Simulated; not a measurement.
The reference is NaNbO3 in the cubic perovskite structure (space group Pm-3m, No. 221; a model cell).

```xyz
5
Lattice="3.9483 0.0000 0.0000 0.0000 3.9483 0.0000 0.0000 0.0000 3.9483" Properties=species:S:1:pos:R:3 pbc="T T T"
Na     0.0000     0.0000     0.0000
Nb     1.9742     1.9742     1.9742
O      0.0000     1.9742     1.9742
O      1.9742     1.9742     0.0000
O      1.9742     0.0000     1.9742
```

The values are results of r2SCAN (plane waves to 500 eV, PAW, spin-orbit coupling left out), not measurements.

One change was made to it. Results:

| quantity | base | after |
|---|---|---|
| band gap | 2.09 eV | zero |
| lattice parameter a | 3.948 Å | 4.079 Å |

Q: Name the change that was made.
A. O → N
B. O → Se
C. Nb → Al

A: A, O → N. For comparison, the lattice parameter a in the other runs: Nb → Al gives 3.697 Å; O → Se gives 5.073 Å.

Stability against distortions was not tested. As relaxed here, NaNbN3 and NaNbSe3 are hypothetical phases, not in the database extracts checked. For NaAlO3 in this form, whether it has been made was not checked. The final runs are not spin-polarised. An odd electron count without spin: NaNbN3. Many cubic perovskites are stable only at high temperature; tilts and polar distortions were not tested. NaNbSe3 has a high density of states at the Fermi level and may be magnetic at this level.

The program is an electronic-structure code.
